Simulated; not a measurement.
Start from BeS in the zinc blende structure (space group F-43m, No. 216; a = 4.8757 Å). Axes: x, y, z lie along the cube axes.

(Cell as relaxed with PBE.)

Levels (PAW, earlier PAW set): PBE (420 eV, without spin-orbit coupling); r2SCAN (500 eV, no SOC).

Each level relaxes its own structure.

```
base                      PBE    r2SCAN
-------------------  --------  --------
volume per atom      14.49 Å³  14.42 Å³
lattice parameter a   4.876 Å   4.868 Å
band gap              3.15 eV   3.59 eV
```

Now apply this change: uniaxial stress, 8 GPa tension along z; all other stress components relax to zero.

| quantity | PBE | r2SCAN |
|---|---|---|
| valley order (the lowest conduction-band minima on the path, energy above the VBM, named in the base's zone) | X along [010] 2.89 eV; X along [001] 3.46 eV | (withheld) |
| energy relative to the base (free energy F) | +22 meV/atom | (withheld) |
| strain response (xx, yy, zz) | (−1.49, −1.49, +6.18) % | (withheld) |

Task: Given the PBE results, estimate those of r2SCAN.

Result: 
- valley order (the lowest conduction-band minima on the path, energy above the VBM, named in the base's zone), r2SCAN: X along [010] 3.33 eV; X along [001] 3.90 eV
- energy relative to the base (free energy F), r2SCAN: +21 meV/atom
- strain response (xx, yy, zz), r2SCAN: (−1.43, −1.43, +5.91) %

Both order the valleys alike; PBE's energy relative to the base lies 1.0 meV/atom above r2SCAN's. Neither level is exact; r2SCAN is the comparison here, not a measurement.

Stability under load was not tested beyond the relaxation.
